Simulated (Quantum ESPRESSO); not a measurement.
Checking a run of Quantum ESPRESSO on CuInS₂ (I-42d, 8 atoms in the cell). The aim is a self-consistent single point with DFT, PBE, plane waves, PSlibrary PAW (PBE) pseudopotentials.

The input file:

```fortran
&control
 calculation = 'scf'
 prefix = 'cuins2'
 outdir = './tmp/'
 pseudo_dir = './'
 tprnfor = .true.
 tstress = .true.
/
&system
 ibrav = 0
 nat = 8
 ntyp = 3
 ecutwfc = 25
 ecutrho = 150
 occupations = 'smearing'
 smearing = 'gaussian'
 degauss = 0.00147
/
&electrons
 conv_thr = 1e-10
 mixing_beta = 0.4
/
ATOMIC_SPECIES
In   114.8180  In.pbe-dn-kjpaw_psl.1.0.0.UPF
Cu    63.5460  Cu.pbe-dn-kjpaw_psl.1.0.0.UPF
S     32.0600  S.pbe-n-kjpaw_psl.1.0.0.UPF
ATOMIC_POSITIONS crystal
In    0.50000000    0.50000000    0.00000000
In    0.25000000    0.75000000    0.50000000
Cu    0.00000000    0.00000000    0.00000000
Cu    0.75000000    0.25000000    0.50000000
S     0.87500000    0.89500000    0.52000000
S     0.10500000    0.62500000    0.98000000
S     0.37500000    0.35500000    0.48000000
S     0.64500000    0.12500000    0.02000000
K_POINTS automatic
4 4 4  0 0 0
CELL_PARAMETERS bohr
  -5.11028809     5.11028809    10.30389610
   5.11028809    -5.11028809    10.30389610
   5.11028809     5.11028809   -10.30389610
```

Log, with long lists cut:

```
     file In.pbe-dn-kjpaw_psl.1.0.0.UPF: wavefunction(s)  5S 5P 4D renormalized
     file Cu.pbe-dn-kjpaw_psl.1.0.0.UPF: wavefunction(s)  4S 3D renormalized
     file S.pbe-n-kjpaw_psl.1.0.0.UPF: wavefunction(s)  3S 3P renormalized
     Message from routine setup:
   [... lines left out ...]
         3        Cu     tau(   3) = (   0.0000000   0.0000000   0.0000000  )
         4        Cu     tau(   4) = (   0.0000000   0.4060386   0.4093487  )
         5        S      tau(   5) = (   0.2192608   0.2030193   1.0233717  )
         6        S      tau(   6) = (   0.6090579   0.1867777  -0.2046743  )
         7        S      tau(   7) = (   0.1867777   0.2030193   0.2046743  )
         8        S      tau(   8) = (  -0.2030193   0.2192608   0.6140230  )

     number of k points=    13  Gaussian smearing, width (Ry)=  0.0015
                       cart. coord. in units 2pi/alat
        k(    1) = (   0.0000000   0.0000000   0.0000000), wk =   0.0312500
        k(    2) = (   0.3078525   0.3078525   0.0000000), wk =   0.1250000
        k(    3) = (  -0.6157050  -0.6157050   0.0000000), wk =   0.0625000
   [... 10 lines left out ...]

     Dense  grid:    33397 G-vectors     FFT dimensions: (  60,  60,  50)

     Smooth grid:    18157 G-vectors     FFT dimensions: (  48,  48,  48)

     Initial potential from superposition of free atoms

     starting charge      71.9922, renormalised to      72.0000
     Self-consistent Calculation

     iteration #  1     ecut=    25.00 Ry     beta= 0.40

     Threshold (ethr) on eigenvalues was too large:
     Diagonalizing with lowered threshold

     total energy              =   -1511.37226416 Ry
     estimated scf accuracy    <       0.51414334 Ry

     iteration #  2     ecut=    25.00 Ry     beta= 0.40

     total energy              =   -1511.46612976 Ry
     estimated scf accuracy    <       0.03629961 Ry

     iteration #  3     ecut=    25.00 Ry     beta= 0.40

     total energy              =   -1511.46880765 Ry
     estimated scf accuracy    <       0.01047596 Ry

   [... 8 blocks of this kind left out ...]

     iteration # 12     ecut=    25.00 Ry     beta= 0.40

     total energy              =   -1511.47022072 Ry
     estimated scf accuracy    <          2.8E-10 Ry

     iteration # 13     ecut=    25.00 Ry     beta= 0.40
     End of self-consistent calculation

     the Fermi energy is     8.3927 ev

!    total energy              =   -1511.47022072 Ry
     estimated scf accuracy    <          1.8E-11 Ry
     smearing contrib. (-TS)   =      -0.00000000 Ry
     internal energy E=F+TS    =   -1511.47022072 Ry

     convergence has been achieved in  13 iterations

     Forces acting on atoms (cartesian axes, Ry/au):

     atom    1 type  1   force =     0.00000000    0.00000000    0.00000000
     atom    2 type  1   force =     0.00000000    0.00000000    0.00000000
     atom    3 type  2   force =     0.00000000    0.00000000    0.00000000
     atom    4 type  2   force =     0.00000000    0.00000000    0.00000000
   [... lines left out ...]

     Total force =     0.053879     Total SCF correction =     0.000004

          total   stress  (Ry/bohr**3)                   (kbar)     P=    -1205.51
  -0.00817605  -0.00000000  -0.00000000        -1202.74       -0.00       -0.00
   0.00000000  -0.00817605   0.00000000            0.00    -1202.74        0.00
   0.00000000   0.00000000  -0.00823264            0.00        0.00    -1211.06

   JOB DONE.
```

Task: Is this run sound? If not, what is wrong?

Result: The run is not sound. The fault is too low a plane-wave cutoff: `ecutwfc` is read in Ry, and 25 Ry is far too little for these pseudopotentials. Here the value was meant in Ha (25 Ha = 50 Ry), an energy in the wrong unit, though the input alone can't tell this from a cutoff simply set too low. A bare number is read in the key's own unit, and eV, Ry (13.6 eV) and Ha (27.2 eV) lie far apart, so the setting ends up far from the one that was meant. To fix it, convert the value to the unit that the key expects. The run converged in 13 iterations without an error; against the sound input the free energy rises by 2.85 eV/atom, the pressure goes from 7.67 to -120.6 GPa, the largest force goes from 0.869 to 0.693 eV/Å and the gap on the mesh goes from 0.379 to 0.479 eV.

An input that runs soundly differs in these lines (not the only fix; some lines may just follow from the change or write a value another way):
```diff
- ecutwfc = 25
- ecutrho = 150
+ ecutwfc = 50
+ ecutrho = 300
```

With that input, the run converged in 14 iterations: free energy E − TS -20587.3876 eV; top of the valence band (on the code's own zero) 8.36 eV; gap on the k-point mesh 0.38 eV; pressure 7.67 GPa; largest force (vector length) 0.869 eV/Å (DFT, PBE, plane waves, PSlibrary PAW (PBE) pseudopotentials).

On the sound input: the starting cell has typed, rounded lattice constants, without a prior relaxation at this level. Its lattice was rescaled by a random factor within 2.5 % of one. With a pressure of about 8 GPa the cell is away from its equilibrium volume at this level.
